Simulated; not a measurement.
## Response to strain in Mg2Sn

Consider Mg2Sn (space group Fm-3m, No. 225; a = 6.818 Å; relaxed with 0.1 eV smearing). Axes: x, y, z lie along the cube axes.

Strains are applied to the cell and any free atomic positions relax.

Level of theory: PBE/PAW, no spin-orbit coupling.

Candidates:
(a) uniaxial strain ε_zz = +1.50 %
(b) uniaxial strain ε_zz = −0.50 %
(c) uniaxial strain ε_zz = +2.50 %

Notes on the quantities. energy relative to the base: free energy F.

Task: Order them by energy relative to the base, highest first.

Result: (c) uniaxial strain ε_zz = +2.50 % (+3.5 meV/atom), (a) uniaxial strain ε_zz = +1.50 % (+1.3 meV/atom), (b) uniaxial strain ε_zz = −0.50 % (+0.1 meV/atom)

Whether these cells are dynamically stable was not tested.
